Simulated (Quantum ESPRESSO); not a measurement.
**A self-consistent single point of La4Sb3 (I-43d, 14 atoms in the cell) with Quantum ESPRESSO**

Computed with LDA (PZ), GBRV 1.5 ultrasoft (LDA) pseudopotentials (plane waves; Quantum ESPRESSO).

The input file:

```fortran
&control
    calculation = 'scf'
    prefix = 'run'
    outdir = './tmp/'
    pseudo_dir = './'
    verbosity = 'high'
    tprnfor = .true.
    tstress = .true.
/
&system
    ibrav = 3
    celldm(1) = 18.6960923414
    nat = 14
    ntyp = 2
    ecutwfc = 40
    ecutrho = 200
    occupations = 'smearing'
    smearing = 'cold'
    degauss = 0.019992
/
&electrons
    conv_thr = 1.0d-10
    mixing_beta = 0.4
/
ATOMIC_SPECIES
La   138.9055  la_lda_v1.uspp.F.UPF
Sb   121.7600  sb_lda_v1.4.uspp.F.UPF
ATOMIC_POSITIONS crystal
La   -0.5000000000    0.0000000000   -0.3593000000
La    0.0000000000    0.8593000000   -0.5000000000
La   -0.1407000000    0.1407000000   -0.1407000000
La   -0.8593000000    0.5000000000    0.0000000000
La    0.0000000000    0.3593000000   -0.5000000000
La   -0.5000000000    0.0000000000   -0.8593000000
La   -0.3593000000    0.5000000000    0.0000000000
La   -0.6407000000    0.6407000000   -0.6407000000
Sb   -0.8750000000    0.1250000000   -0.7500000000
Sb   -0.6250000000    0.3750000000   -0.2500000000
Sb   -0.7500000000    0.8750000000   -0.1250000000
Sb   -0.2500000000    0.6250000000   -0.3750000000
Sb   -0.1250000000    0.7500000000   -0.8750000000
Sb   -0.3750000000    0.2500000000   -0.6250000000
K_POINTS automatic
4 4 4  1 1 1
```

Output (repeated stretches shortened):

```
     G-vector sticks info
     --------------------
     sticks:   dense  smooth     PW     G-vecs:    dense   smooth      PW
     Sum        3941    3157    857               156355   111765   15947

     bravais-lattice index     =            3
     lattice parameter (alat)  =      18.6961  a.u.
     unit-cell volume          =    3267.5522 (a.u.)^3
     number of atoms/cell      =           14
     number of atomic types    =            2
     number of electrons       =       178.00
     number of Kohn-Sham states=          107
     kinetic-energy cutoff     =      40.0000  Ry
     charge density cutoff     =     200.0000  Ry
     scf convergence threshold =      1.0E-10
     mixing beta               =       0.4000
     number of iterations used =            8  plain     mixing
     Exchange-correlation=  SLA  PZ   NOGX NOGC
                           (   1   1   0   0   0   0   0)

     crystal axes: (cart. coord. in units of alat)
               a(1) = (   0.500000   0.500000   0.500000 )
               a(2) = (  -0.500000   0.500000   0.500000 )
               a(3) = (  -0.500000  -0.500000   0.500000 )

     reciprocal axes: (cart. coord. in units 2 pi/alat)
               b(1) = (  1.000000  0.000000  1.000000 )
               b(2) = ( -1.000000  1.000000  0.000000 )
               b(3) = (  0.000000 -1.000000  1.000000 )

     ./la_lda_v1.uspp.F.UPF
     Pseudo is Ultrasoft + core correction, Zval = 11.0
     Using radial grid of  995 points,  8 beta functions with:
     Q(r) pseudized with  8 coefficients,  rinner =    1.700   1.700   1.700
                                                       1.700   1.700   1.700
                                                       1.700

     ./sb_lda_v1.4.uspp.F.UPF
     Pseudo is Ultrasoft + core correction, Zval = 15.0
     Using radial grid of  891 points,  6 beta functions with:
     Q(r) pseudized with  8 coefficients,  rinner =    1.350   1.350   1.350
   [... lines left out ...]
        10        Sb     tau(  10) = ( -0.6250000  0.3750000 -0.2500000  )
        11        Sb     tau(  11) = ( -0.7500000  0.8750000 -0.1250000  )
        12        Sb     tau(  12) = ( -0.2500000  0.6250000 -0.3750000  )
        13        Sb     tau(  13) = ( -0.1250000  0.7500000 -0.8750000  )
        14        Sb     tau(  14) = ( -0.3750000  0.2500000 -0.6250000  )

     number of k points=     6  Marzari-Vanderbilt smearing, width (Ry)=  0.0200
                       cart. coord. in units 2pi/alat
        k(    1) = (   0.0000000   0.0000000   0.2500000), wk =   0.1875000
        k(    2) = (   0.0000000  -0.2500000   0.5000000), wk =   0.7500000
        k(    3) = (  -0.2500000   0.2500000   0.2500000), wk =   0.2500000
        k(    4) = (  -0.2500000   0.7500000  -0.2500000), wk =   0.2500000
        k(    5) = (   0.5000000  -0.5000000   0.2500000), wk =   0.3750000
        k(    6) = (   0.0000000   0.0000000   0.7500000), wk =   0.1875000

     Dense  grid:   156355 G-vectors     FFT dimensions: (  80,  80,  80)

     Smooth grid:   111765 G-vectors     FFT dimensions: (  72,  72,  72)

     Initial potential from superposition of free atoms

     starting charge     171.7707, renormalised to     178.0000

     negative rho (up, down):  6.993E-01 0.000E+00
     Self-consistent Calculation

     iteration #  1     ecut=    40.00 Ry     beta= 0.40
     Davidson diagonalization with overlap

---- Real-time Memory Report at c_bands before calling an iterative solver
          1446 MiB given to the printing process from OS
           337 MiB allocation reported by mallinfo(arena+hblkhd)
------------------
     ethr =  1.00E-02,  avg # of iterations =  2.0

     negative rho (up, down):  6.290E-01 0.000E+00

     total energy              =   -1926.02979273 Ry
     estimated scf accuracy    <       2.12386208 Ry

     iteration #  2     ecut=    40.00 Ry     beta= 0.40
     Davidson diagonalization with overlap

---- Real-time Memory Report at c_bands before calling an iterative solver
          1696 MiB given to the printing process from OS
           362 MiB allocation reported by mallinfo(arena+hblkhd)
------------------
     ethr =  1.19E-03,  avg # of iterations =  2.0

     negative rho (up, down):  5.729E-01 0.000E+00

     total energy              =   -1926.16071988 Ry
   [... lines left out ...]
     estimated scf accuracy    <       0.01666319 Ry

   [... 9 blocks of this kind left out ...]

     iteration # 13     ecut=    40.00 Ry     beta= 0.40
     Davidson diagonalization with overlap

---- Real-time Memory Report at c_bands before calling an iterative solver
          1721 MiB given to the printing process from OS
           389 MiB allocation reported by mallinfo(arena+hblkhd)
------------------
     ethr =  1.16E-11,  avg # of iterations =  4.7

     negative rho (up, down):  4.973E-01 0.000E+00

     total energy              =   -1926.21973165 Ry
     estimated scf accuracy    <          1.4E-09 Ry

     iteration # 14     ecut=    40.00 Ry     beta= 0.40
     Davidson diagonalization with overlap

---- Real-time Memory Report at c_bands before calling an iterative solver
          1721 MiB given to the printing process from OS
           389 MiB allocation reported by mallinfo(arena+hblkhd)
------------------
     ethr =  7.65E-13,  avg # of iterations =  6.3

     negative rho (up, down):  4.973E-01 0.000E+00
     End of self-consistent calculation

          k = 0.0000 0.0000 0.2500 ( 13975 PWs)   bands (ev):

   -22.8892 -22.8686 -22.8390 -22.8390 -22.8349 -22.8259 -22.8177 -22.8177
   -17.8392 -17.8391 -17.8381 -17.8379 -17.8379 -17.8378 -17.8346 -17.8345
   -17.8337 -17.8337 -17.8337 -17.8308 -17.8275 -17.8275 -17.8273 -17.8272
   -17.8270 -17.8270 -17.8268 -17.8267 -17.8267 -17.8261 -17.8260 -17.8260
   -17.8060 -17.8060 -17.8056 -17.8056 -17.8056 -17.8051  -6.7865  -6.7624
    -6.7171  -6.7171  -6.7094  -6.6519  -6.6153  -6.5886  -6.5486  -6.5486
    -6.5248  -6.4419  -6.4419  -6.4211  -6.3635  -6.3086  -6.2920  -6.2920
    -6.2555  -6.2532  -6.2532  -6.2392  -6.2291  -6.2291   0.9943   1.6210
     1.6555   1.6555   1.7435   1.8246   6.9901   6.9901   7.1876   7.4976
     7.8905   7.8905   8.0614   8.0614   8.0811   8.1979   8.3019   8.5423
     8.5423   8.5901   8.7487   8.9738   9.3446   9.3446   9.9798  10.1407
    10.3194  10.4953  10.4953  10.7331  10.9512  11.0416  11.1009  11.1009
    11.4064  11.5198  11.5416  11.5417  11.5481  11.6535  11.6535  11.6755
    11.7926  11.8271  11.8448

     occupation numbers
     1.0000   1.0000   1.0000   1.0000   1.0000   1.0000   1.0000   1.0000
     1.0000   1.0000   1.0000   1.0000   1.0000   1.0000   1.0000   1.0000
     1.0000   1.0000   1.0000   1.0000   1.0000   1.0000   1.0000   1.0000
     1.0000   1.0000   1.0000   1.0000   1.0000   1.0000   1.0000   1.0000
     1.0000   1.0000   1.0000   1.0000   1.0000   1.0000   1.0000   1.0000
     1.0000   1.0000   1.0000   1.0000   1.0000   1.0000   1.0000   1.0000
     1.0000   1.0000   1.0000   1.0000   1.0000   1.0000   1.0000   1.0000
     1.0000   1.0000   1.0000   1.0000   1.0000   1.0000   1.0000   1.0000
     1.0000   1.0000   1.0000   1.0000   1.0000   1.0000   1.0000   1.0000
     1.0000   1.0000   1.0000   1.0000   1.0000   1.0000   1.0000   1.0000
     1.0000   1.0000   1.0000   1.0000   1.0000   1.0000   1.0679   1.0564
     0.7397   0.2833   0.2833   0.0238   0.0007   0.0001   0.0000   0.0000
     0.0000   0.0000   0.0000   0.0000   0.0000   0.0000   0.0000   0.0000
     0.0000   0.0000   0.0000

   [... lines left out ...]
     the Fermi energy is    10.4449 ev
!    total energy              =   -1926.21973165 Ry
   [... lines left out ...]
     atom    3 type  1   force =     0.00237882   -0.00237882    0.00237882
     atom    4 type  1   force =    -0.00237882   -0.00237882   -0.00237882
     atom    5 type  1   force =    -0.00237882    0.00237882    0.00237882
     atom    6 type  1   force =     0.00237882    0.00237882   -0.00237882
     atom    7 type  1   force =    -0.00237882   -0.00237882   -0.00237882
     atom    8 type  1   force =     0.00237882   -0.00237882    0.00237882
     atom    9 type  2   force =    -0.00000000   -0.00000000    0.00000000
     atom   10 type  2   force =    -0.00000000    0.00000000   -0.00000000
     atom   11 type  2   force =     0.00000000   -0.00000000   -0.00000000
     atom   12 type  2   force =    -0.00000000    0.00000000   -0.00000000
     atom   13 type  2   force =    -0.00000000    0.00000000   -0.00000000
     atom   14 type  2   force =     0.00000000    0.00000000    0.00000000

     Total force =     0.011654     Total SCF correction =     0.000002

     negative rho (up, down):  4.973E-01 0.000E+00
          total   stress  (Ry/bohr**3)                   (kbar)     P=      -62.26
  -0.00042326   0.00000000   0.00000000          -62.26        0.00        0.00
   0.00000000  -0.00042326   0.00000000            0.00      -62.26        0.00
   0.00000000   0.00000000  -0.00042326            0.00        0.00      -62.26

   JOB DONE.
```

The run converged in 14 iterations.

The starting cell comes from a database of computed structures (which also holds hypothetical and non-ambient phases and stackings), without a prior relaxation at this level. Its lattice was rescaled by a random factor within 2.5 % of one. With a pressure of about -6 GPa the cell is away from its equilibrium volume at this level.

Cost on one core of a shared machine: roughly 10 min.
